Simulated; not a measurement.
## BP (Imm2): band-edge transport data

Input:

```yaml
crystal:
  lattice:
    - [-0.01171, 2.24880, 2.26534]
    - [2.24880, -0.01171, 2.26534]
    - [2.23709, 2.23709, 0.00000]
  atoms:
    - { symbol: B, position: [0.99952, 0.99952, 0.00048] }
    - { symbol: P, position: [0.25048, 0.25048, 0.24952] }
```

All values below come from PBE with spin-orbit coupling, rigid bands (plane waves, PAW). Condition of this run: uniaxial stress along [110] of 4 GPa (compression positive) (the target of the relaxation). Cell: cell and atoms relaxed with PBEsol, then loaded as said.

The band gap is 1.10 eV and the electron conductivity mass (300 K, dilute) comes out as 0.41 (x), 0.41 (y), 0.25 (z) mₑ. The hole conductivity mass (300 K, dilute) is 0.37 (x), 0.37 (y), 0.33 (z) mₑ and the effective density of states N_c (300 K) is 2.8e19 cm⁻³. The effective density of states N_v (300 K) is 9.2e18 cm⁻³ and the density-of-states mass, electrons is 1.08 mₑ. The density-of-states mass, holes is 0.51 mₑ and the Seebeck coefficient, n-type 1e19 cm⁻³, 300 K is -315 μV/K. The best n-type power factor at 300 K for τ = 10 fs (best axis; densities from 1e16 to 1e21 cm⁻³ tried, whether or not they can be reached) is 19.5 μW/(cm·K²) at 1e20 cm⁻³ and the Seebeck coefficient, p-type 1e19 cm⁻³, 300 K comes out as 263 μV/K. The best p-type power factor at 300 K for τ = 10 fs (best axis; densities from 1e16 to 1e21 cm⁻³ tried, whether or not they can be reached) comes out as 14.3 μW/(cm·K²) at 3e20 cm⁻³.

Rigid bands; masses and Seebeck coefficients take one relaxation time τ for all states and one kind of carrier; polarons and phonon drag are left out. Geometry: cell and atoms relaxed with PBEsol.
